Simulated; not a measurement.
Base system: Ge (space group P6_3/mmc, No. 194; a = 4.0607 Å, c = 6.6907 Å; a cell from a computed database, its experimental status unchecked). Axes: x lies along a and z along c of the hexagonal cell.

(Cell as relaxed with PBE.)

Levels (PAW, earlier PAW set): PBE (420 eV, no spin-orbit coupling); r2SCAN (500 eV, scalar-relativistic without spin-orbit coupling).

Each level relaxes its own structure.

```tsv
base	PBE	r2SCAN
volume per atom	23.89 Å³	22.80 Å³
lattice parameter a	4.061 Å	3.995 Å
band gap	zero	0.10 eV
```

Now apply this change: the symmetric strain tensor [0.0242 -0.0279 -0.0077; -0.0279 0.0039 -0.0047; -0.0077 -0.0047 0.0039], atoms relaxed at fixed cell.

```json
[
 {"quantity": "energy relative to the base (free energy F)", "PBE": "+17 meV/atom", "r2SCAN": "+20 meV/atom"},
 {"quantity": "pressure (mean of the normal stresses, compression positive)", "PBE": "-1.6 GPa", "r2SCAN": "-1.9 GPa"},
 {"quantity": "shortest interatomic distance", "PBE": "2.497 Å", "r2SCAN": "2.457 Å"},
 {"quantity": "largest internal atomic displacement", "PBE": "0.023 Å", "r2SCAN": "0.021 Å"}
]
```

PBE's energy relative to the base lies 3.1 meV/atom below r2SCAN's; PBE's pressure lies 0.3 GPa above r2SCAN's; PBE's shortest interatomic distance lies 0.040 Å above r2SCAN's (1.6 %). Neither level is exact; r2SCAN is the comparison here, not a measurement.

The mesh was chosen for an insulator and is coarse for the gapless case. Whether these cells are dynamically stable was not tested. This is not the structure that Ge has at room temperature and ambient pressure. A zero or small gap of Ge can be the functional's error rather than a property of the material.
